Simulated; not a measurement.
Data:

```xyz
20
Lattice="4.9846 0.0000 0.0000 0.0000 5.7557 4.4805 0.0000 -2.8779 4.4805" Properties=species:S:1:pos:R:3 pbc="T T T"
O     -0.0940     0.0517     5.4864
Ga     2.5331     4.3252     4.8049
Ga    -0.0387    -0.1616     2.1762
Ga     2.5683     1.3990     6.4320
Ga     0.0374     2.8072     4.1899
Ga     2.6063    -1.3655     4.0022
Ga     0.0640     2.7872     7.0295
Ga     2.6219     1.4675     2.5949
O      4.0316     1.3478     7.7581
O      1.6306     0.0188     3.0919
O      4.3242     1.3496     3.2292
O      1.7549     2.8058     7.9372
O      1.7549     3.0209     3.3636
O      4.2605    -1.4749     3.2752
O      0.4989    -0.9692     5.3667
O      3.5052     2.8007     5.5393
O      0.8949     1.7063     5.6279
O      3.3795     0.0939     1.0685
O      2.7570    -0.2937     5.5482
O      0.7862     4.1841     5.5700
```

Spin-polarised, with starting moments of sign O+ Ga0 Ga0 Ga0 Ga0 Ga0 Ga0 Ga0 O0 O+ O+ O0 O0 O+ O+ O0 O+ O0 O+ O0.

Method: r2SCAN/PAW, no spin-orbit coupling. k-mesh 5×4×5 (Γ-centred); smearing 0.01 eV (Fermi–Dirac).

**Question.** Predict the gap of the supercell and pressure.

**Answer.** The gap of the supercell is 0.90 eV and the pressure comes out as 7.4 GPa.

The magnetic state is the one reached from the starting moments; Ga2O3 itself is non-magnetic, and the moment comes with the defect. The atoms were relaxed with the cell held at the host's lattice, so the pressure is that of the defect in the unrelaxed cell. In so small a cell the defect repeats every few ångströms: this is an ordered compound, not a dilute defect. The antisite O moved off the Ga site in the relaxation and bonded to a neighbouring O at 1.19 Å. A gap here joins edges of opposite spin (a spin-flip gap). The cell was made from Ga2O3 in the corundum structure (space group R-3c, No. 167) by this change: O on a Ga site (antisite). The defect cell is spin-polarised and ends with 1.0 μB.
